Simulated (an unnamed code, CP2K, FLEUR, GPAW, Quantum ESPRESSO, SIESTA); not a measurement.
# One structure in several programs: BaCdSbF (P4/nmm, 8 atoms in the cell)

Self-consistent single point.

```
BaCdSbF
1.0
    4.63263     0.00000     0.00000
    0.00000     4.63263     0.00000
    0.00000     0.00000     9.80636
Ba Cd Sb F
2 2 2 2
Direct
  0.00000   0.50000   0.64049
  0.50000   0.00000   0.35951
  0.50000   0.50000   0.00000
  0.00000   0.00000   0.00000
  0.00000   0.50000   0.18461
  0.50000   0.00000   0.81539
  0.50000   0.50000   0.50000
  0.00000   0.00000   0.50000
```

All programs got the same cell, k-point mesh and kind of occupations (in the unnamed code's words: kpoints.mp_grid.grid = 3 3 2; scf.occupations.method = fermi_dirac; scf.occupations.width = 0.01 eV); potentials, basis and cutoffs are each program's usual ones.

| code | model | pressure (GPa) | largest force (eV/Å) | gap on the mesh (eV) | k-points | cutoff |
|---|---|---|---|---|---|---|
| SIESTA | GGA PBEsol, numerical atomic orbitals DZP, PseudoDojo PBEsol standard norm-conserving potentials (rewritten from UPF to PSML) | -0.55 | 0.317 | 0.347 | 11 | grid 300 Ry |
| unnamed code | PBEsol, PAW files made with PBE | -2.18 | 0.127 | 0.164 | 6 | default |
| Quantum ESPRESSO | PBEsol, GBRV 1.5 ultrasoft (PBESOL) pseudopotentials | -1.96 | 0.151 | 0.157 | 6 | 40 Ry |
| FLEUR | PBEsol, all-electron FLAPW (FLEUR), scalar-relativistic valence | – | 0.137 | 0.166 | 6 | Kmax 3.9 1/bohr |
| GPAW | PBEsol, GPAW PAW datasets PBEsol (made by gpaw-setup) | – | 0.067 | 0.171 | 6 | 900 eV |
| CP2K | PBEsol, GPW, DZVP-MOLOPT-SR-GTH basis, GTH-PBE potentials (GTH_POTENTIALS) | -0.25 | 0.354 | 0.105 | 10 | grid 550 Ry |

Size of the force on each atom (eV/Å): Sizes of forces hide their directions: on Ba, GPAW's force points opposite to the unnamed code's, though the sizes nearly agree.

| code | Ba1 | Ba2 | Cd3 | Cd4 | Sb5 | Sb6 | F7 | F8 |
|---|---|---|---|---|---|---|---|---|
| SIESTA | 0.317 | 0.317 | 0.000 | 0.000 | 0.185 | 0.185 | 0.000 | 0.000 |
| unnamed code | 0.033 | 0.033 | 0.000 | 0.000 | 0.127 | 0.127 | 0.000 | 0.000 |
| Quantum ESPRESSO | 0.032 | 0.032 | 0.000 | 0.000 | 0.151 | 0.151 | 0.000 | 0.000 |
| FLEUR | 0.034 | 0.034 | 0.000 | 0.000 | 0.137 | 0.137 | 0.000 | 0.000 |
| GPAW | 0.032 | 0.032 | 0.000 | 0.000 | 0.067 | 0.067 | 0.000 | 0.000 |
| CP2K | 0.098 | 0.098 | 0.000 | 0.000 | 0.354 | 0.354 | 0.000 | 0.000 |

A dash marks a value that a program does not give, or that is left out as unsure.

Gaps are read on the mesh.

The spread over the programs that give each value: pressure within 1.93 GPa; largest force within 0.287 eV/Å; gap on the mesh within 0.242 eV.

The starting cell comes from a database of computed structures (which also holds hypothetical and non-ambient phases and stackings), without a prior relaxation at this level. On the unnamed code's run: Spin-orbit coupling is off.

Q: Why do the programs differ, and what cannot be compared?

A: Differences of this kind can come from the potentials, where these differ, and from what each basis and cutoff leave unconverged. The valence holds different numbers of electrons (SIESTA 104, the unnamed code 104, Quantum ESPRESSO 88, FLEUR 100, GPAW 88, CP2K 68). The zero of total energies and Fermi levels follows the potentials and each program's conventions, so they are not compared here. SIESTA and CP2K use small atom-centred bases, whose incompleteness enters pressures, forces and empty levels differently from a plane-wave cutoff. FLEUR treats all electrons, but the usual bases taken here (sphere radii, linearisation, local orbitals, empty states) were not tested for convergence, so the values are no reference for the others. The unnamed code's pressure is given at a fixed set of plane waves, as the other plane-wave codes print theirs; with its correction for the finite basis it is -2.09 GPa. The pressure of GPAW is left out: its cutoff lies under the one at which its stress was checked. The programs reduce the same mesh by symmetry to different extents, which changes the work and not the result. In the pressure, SIESTA (by 1.52) and CP2K (by 1.82) lie more than 1 GPa from the median of the plane-wave programs. In the gap, SIESTA (by 0.183) lies more than 0.12 eV from the median of the plane-wave programs. In the force vectors, SIESTA (by 0.284) and CP2K (by 0.228) lie more than 0.08 eV/Å from the median of the plane-wave programs.

Left out of this page: ABINIT (failed or unconverged).

Keys are those of the unnamed code.
